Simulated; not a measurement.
Starting geometry of a relaxation of a model of amorphous Si24O36, as a machine-learned potential (CHGNet) left it. It is a model cell: composition and starting density were chosen by hand, and all elements were melted together. Formal charges leave 24 electrons over.

```
O3Si2
1.0
    9.59469     0.00000     0.00000
    0.00000     9.59469     0.00000
    0.00000     0.00000     9.59469
Si O
24 36
Direct
  0.42978   0.70718   0.28192
  0.59442   0.74946   0.01365
  0.44361   0.50804   0.90115
  0.92786   0.44488   0.50051
  0.01869   0.93325   0.02748
  0.03890   0.17002   0.07667
  0.18486   0.27841   0.35177
  0.47221   0.39867   0.22511
  0.78606   0.92506   0.67031
  0.91230   0.96585   0.47264
  0.72921   0.04853   0.30508
  0.25149   0.15956   0.83168
  0.72332   0.20904   0.12742
  0.94907   0.64340   0.73199
  0.14471   0.70721   0.17606
  0.87126   0.80958   0.17125
  0.71641   0.18218   0.85662
  0.21081   0.01715   0.55710
  0.47927   0.34890   0.72293
  0.88916   0.34789   0.79255
  0.49864   0.83804   0.54213
  0.20342   0.56839   0.89361
  0.53242   0.06599   0.98973
  0.60129   0.53092   0.49062
  0.51370   0.40553   0.56176
  0.37251   0.07867   0.91792
  0.33312   0.35948   0.31541
  0.57734   0.90286   0.94768
  0.57447   0.62854   0.89686
  0.62010   0.92425   0.61904
  0.89510   0.26298   0.10796
  0.73623   0.72770   0.10802
  0.16754   0.86105   0.10327
  0.83990   0.77295   0.72634
  0.09772   0.68094   0.80671
  0.98560   0.69257   0.23821
  0.46213   0.73152   0.12127
  0.05626   0.38619   0.39845
  0.08020   0.93570   0.48153
  0.90415   0.32692   0.62027
  0.62506   0.32709   0.22819
  0.79546   0.04005   0.79313
  0.76364   0.49656   0.45153
  0.86504   0.51960   0.81671
  0.32324   0.27819   0.72839
  0.54526   0.67206   0.56951
  0.49940   0.83293   0.36935
  0.98726   0.58932   0.57236
  0.85204   0.11909   0.41367
  0.59352   0.22416   0.73970
  0.26255   0.68813   0.30289
  0.34467   0.90816   0.57019
  0.51497   0.55391   0.32711
  0.43718   0.43983   0.06682
  0.13534   0.22631   0.93900
  0.16808   0.58354   0.06307
  0.17258   0.05600   0.71866
  0.23249   0.16303   0.46983
  0.82789   0.88220   0.32883
  0.14124   0.19724   0.21125
```

All values below come from PBE, scalar-relativistic without spin-orbit coupling (plane waves to 420 eV, PAW). Sampling: the zone centre alone; Fermi-Dirac width 0.02 eV; no spin polarisation. The cell may change its volume and shape.

Bonds are counted up to Si-Si 2.60 Å, Si-O 2.16 Å, O-O 1.58 Å. Two cations that share two anions don't count as bonded, nor two that share one unless they lie closer than Si-Si 2.38 Å.

Task: What does the relaxation do?

Result: The energy falls by 84 meV/atom in 21 steps, and the largest force component goes from 1.91 to 0.025 eV/Å. The run converged. The volume changes by -1.0 %, to 874.8 Å³ (the energy change holds a step of up to some meV/atom where a fresh plane-wave basis is taken at the new cell). Stress components of up to 0.0 GPa stay. Mean coordination at one set of cut-offs (Si counts both its O and its Si neighbours): Si 3.75 to 3.83, O 2.06 to 2.06. A later run seeded with moments lost them.

Task: How do the atoms move (Å, apart from the cell's own change and a common shift)?

Result: 
| atom | dx | dy | dz |
|---|---|---|---|
| Si20 | 0.44 | 0.47 | 0.15 |
| Si22 | -0.49 | -0.38 | 0.15 |
| O40 | 0.56 | 0.18 | 0.22 |
| Si11 | -0.47 | 0.36 | 0.08 |
| Si23 | -0.39 | -0.24 | 0.28 |
| Si17 | 0.35 | 0.37 | -0.06 |
| O56 | -0.40 | -0.21 | 0.12 |
| O26 | 0.16 | -0.12 | -0.39 |
| O44 | -0.19 | 0.25 | -0.26 |
| O59 | -0.28 | 0.28 | 0.00 |
| O50 | 0.23 | 0.30 | 0.03 |
| O39 | -0.07 | 0.26 | -0.26 |
| Si10 | -0.16 | 0.29 | -0.13 |
| O41 | 0.13 | -0.06 | -0.32 |
| Si6 | 0.14 | -0.32 | 0.03 |
| Si13 | 0.03 | -0.18 | -0.29 |
| O34 | 0.17 | 0.28 | -0.08 |
| O43 | 0.04 | -0.25 | 0.21 |
| O49 | -0.22 | 0.22 | -0.02 |
| O33 | 0.04 | -0.30 | 0.08 |
| O42 | 0.16 | 0.26 | -0.05 |
| O36 | -0.12 | 0.19 | 0.19 |
| Si5 | 0.06 | -0.26 | -0.10 |
| O31 | 0.08 | -0.25 | -0.11 |
| O29 | -0.27 | 0.03 | 0.05 |
| O51 | -0.04 | -0.25 | 0.04 |
| O27 | 0.16 | -0.16 | -0.11 |
| O60 | 0.12 | -0.21 | 0.05 |
| O55 | 0.07 | -0.22 | 0.07 |
| Si4 | 0.19 | -0.01 | 0.14 |
| O57 | -0.10 | 0.11 | -0.18 |
| O25 | -0.15 | 0.12 | 0.11 |
| Si3 | -0.21 | 0.02 | 0.08 |
| Si9 | 0.09 | 0.20 | -0.02 |
| O47 | 0.10 | -0.19 | 0.02 |
| O58 | 0.21 | -0.02 | -0.04 |
| O35 | 0.04 | -0.18 | 0.08 |
| O28 | -0.05 | -0.07 | 0.18 |
| Si7 | 0.14 | -0.13 | -0.02 |
| Si16 | -0.05 | 0.16 | 0.09 |
| Si15 | -0.10 | -0.14 | 0.09 |
| O37 | -0.14 | -0.10 | 0.07 |
| Si14 | 0.00 | 0.15 | -0.09 |
| Si18 | 0.02 | 0.08 | -0.14 |
| O53 | 0.08 | -0.12 | 0.00 |
| Si8 | 0.08 | -0.01 | -0.11 |
| Si2 | -0.11 | -0.03 | 0.09 |
| Si12 | 0.00 | -0.07 | -0.12 |
| O38 | 0.10 | -0.10 | 0.02 |
| Si1 | 0.01 | -0.13 | 0.03 |
| O48 | 0.08 | 0.08 | -0.05 |
| O52 | -0.04 | -0.04 | -0.09 |
| Si24 | -0.03 | -0.06 | 0.07 |
| Si19 | -0.02 | 0.08 | 0.05 |
| O45 | -0.02 | -0.01 | 0.09 |
| Si21 | 0.05 | -0.05 | -0.03 |
| O32 | -0.05 | 0.02 | 0.05 |
| O54 | -0.03 | 0.06 | -0.02 |
| O46 | 0.05 | 0.01 | 0.02 |
| O30 | -0.01 | 0.03 | 0.05 |
